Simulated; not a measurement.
Reference: CaO (Fm-3m), r2SCAN, rigid bands (plane waves, PAW, scalar-relativistic); axes and stresses refer to this cell.

```
CaO
1.0
    0.00000     2.38357     2.38357
    2.38357     0.00000     2.38357
    2.38357     2.38357     0.00000
Ca O
1 1
Direct
  0.00000   0.00000   0.00000
  0.50000   0.50000   0.50000
```

The Seebeck coefficient, n-type 1e19 cm⁻³ is -333 μV/K and the electron conductivity mass is 0.57 mₑ. The hole conductivity mass comes out as 1.40 mₑ.

Change: hydrostatic pressure of -2.2 GPa (compression positive). What happens to Seebeck coefficient, n-type 1e19 cm⁻³, electron conductivity mass, hole conductivity mass?

Seebeck coefficient, n-type 1e19 cm⁻³ moves little, to -334 μV/K; electron conductivity mass moves little, to 0.57 mₑ; hole conductivity mass moves little, to 1.43 mₑ.

Change: hydrostatic pressure of 2.2 GPa (compression positive). What happens to Seebeck coefficient, n-type 1e19 cm⁻³, electron conductivity mass, hole conductivity mass?

Seebeck coefficient, n-type 1e19 cm⁻³ moves little, to -332 μV/K; electron conductivity mass moves little, to 0.56 mₑ; hole conductivity mass moves little, to 1.37 mₑ.

Change: hydrostatic pressure of 4.4 GPa (compression positive). What happens to Seebeck coefficient, n-type 1e19 cm⁻³, electron conductivity mass, hole conductivity mass?

Seebeck coefficient, n-type 1e19 cm⁻³ moves little, to -331 μV/K; electron conductivity mass moves little, to 0.55 mₑ; hole conductivity mass drops to 1.34 mₑ.

Change: hydrostatic pressure of 8.8 GPa (compression positive). What happens to Seebeck coefficient, n-type 1e19 cm⁻³, electron conductivity mass, hole conductivity mass?

Seebeck coefficient, n-type 1e19 cm⁻³ moves little, to -329 μV/K; electron conductivity mass falls to 0.54 mₑ; hole conductivity mass falls to 1.29 mₑ.

Change: uniaxial stress along [001] of -11 GPa (compression positive). What happens to Seebeck coefficient, n-type 1e19 cm⁻³, electron conductivity mass, hole conductivity mass?

Seebeck coefficient, n-type 1e19 cm⁻³ falls in size to -303 μV/K; electron conductivity mass increases to 0.59 mₑ; hole conductivity mass drops to 1.25 mₑ.

Change: uniaxial stress along [001] of 6.6 GPa (compression positive). What happens to Seebeck coefficient, n-type 1e19 cm⁻³, electron conductivity mass, hole conductivity mass?

Seebeck coefficient, n-type 1e19 cm⁻³ decreases in size to -253 μV/K; electron conductivity mass moves little, to 0.56 mₑ; hole conductivity mass drops to 1.07 mₑ.

Masses are for dilute carriers at 300 K, harmonic means over directions unless an axis is named. Seebeck coefficients are for the stated density at 300 K, with one relaxation time for all states and whether or not that doping can be reached. Spin-orbit coupling is left out unless a row names it. Stresses and pressures are the targets of the relaxation.  The structure type is held under load, also where the real crystal would transform.
